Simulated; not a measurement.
Base system: AlP in the zinc blende structure (space group F-43m, No. 216; a = 5.479 Å). Axes: x, y, z lie along the cube axes.

Level of theory: r2SCAN, no spin-orbit coupling.

Strains are applied to the cell and any free atomic positions relax; under biaxial strain the out-of-plane vector relaxes too; under stress the whole cell relaxes.

One change was made to it. Results:

| quantity | base | after |
|---|---|---|
| band gap | 1.93 eV | 0.90 eV |
| volume per atom | 20.56 Å³ | 19.73 Å³ |
| energy relative to the base (free energy F) | 0 meV/atom | +75 meV/atom |

**Question.** What was done to the base?
A. uniaxial strain ε_yy = +5.44 %
B. biaxial strain +0.44 %, plane normal [001], relaxed out of plane
C. uniaxial stress, 8 GPa compression along x

**Answer.** C, uniaxial stress, 8 GPa compression along x. For comparison, the band gap in the other runs: biaxial strain +0.44 %, plane normal [001], relaxed out of plane gives 1.87 eV; uniaxial strain ε_yy = +5.44 % gives 1.83 eV.

Stability under load was not tested beyond the relaxation.
